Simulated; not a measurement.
## (PbTiO3)4/(KTaO3)4 cubic perovskite (001) superlattice on KTaO3 (PbTiO3 held in this type, which need not be the stable form; untilted, as the cell's symmetry holds it, where a distortion can lie lower; ending in P4mm with a mean c/a of 1.02, so no longer cubic)

A (001) superlattice of 4 unit cells of PbTiO3 and 4 of KTaO3 (both in the cubic perovskite type), in-plane lattice that of KTaO3; the cell holds Pb4O24Ti4K4Ta4 (PbTiO3 held in this type, which need not be the stable form; untilted, as the cell's symmetry holds it, where a distortion can lie lower; ending in P4mm with a mean c/a of 1.02, so no longer cubic).

All values below come from PBE (plane waves to 420 eV, PAW). Spin–orbit coupling is left out; the runs are not spin-polarised; with elements this heavy it can move edges by tenths of an eV. Its k-point mesh 9×9×1, Fermi–Dirac width 0.05 eV.

period: 32.74 Å
in-plane lattice vector: 4.025 Å
strain of bulk PbTiO3 held on this lattice, in plane and along the normal: +1.46 %, then -1.16 % (for non-polar bulk; in the relaxed superlattice the PbTiO3 layer is polar, with Pb and Ti shifted along the normal against O, and is stretched along the normal instead)
band offsets: not given, since the middle of a layer isn't like its bulk (the averaged potential bends, or planes rumple or pair)

```xyz
40
Lattice="4.0246 0.0000 0.0000 0.0000 4.0246 0.0000 0.0000 0.0000 32.7384" Properties=species:S:1:pos:R:3 pbc="T T T"
Pb     0.0000     0.0000     0.2699
O      2.0123     2.0123    -0.2070
Ti     2.0123     2.0123     2.1176
O      2.0123     0.0000     1.8407
O      0.0000     2.0123     1.8407
Pb     0.0000     0.0000     4.3556
O      2.0123     2.0123     3.8959
Ti     2.0123     2.0123     6.2125
O      2.0123     0.0000     5.9326
O      0.0000     2.0123     5.9326
Pb     0.0000     0.0000     8.4493
O      2.0123     2.0123     7.9910
Ti     2.0123     2.0123    10.3088
O      2.0123     0.0000    10.0281
O      0.0000     2.0123    10.0281
Pb     0.0000     0.0000    12.5347
O      2.0123     2.0123    12.0865
Ti     2.0123     2.0123    14.4116
O      2.0123     0.0000    14.1241
O      0.0000     2.0123    14.1241
K      0.0000     0.0000    16.2871
O      2.0123     2.0123    16.1946
Ta     2.0123     2.0123    18.3872
O      2.0123     0.0000    18.2528
O      0.0000     2.0123    18.2528
K      0.0000     0.0000    20.3844
O      2.0123     2.0123    20.2781
Ta     2.0123     2.0123    22.4717
O      2.0123     0.0000    22.3379
O      0.0000     2.0123    22.3379
K      0.0000     0.0000    24.4692
O      2.0123     2.0123    24.3625
Ta     2.0123     2.0123    26.5557
O      2.0123     0.0000    26.4223
O      0.0000     2.0123    26.4223
K      0.0000     0.0000    28.5588
O      2.0123     2.0123    28.4465
Ta     2.0123     2.0123    30.6419
O      2.0123     0.0000    30.5085
O      0.0000     2.0123    30.5085
```
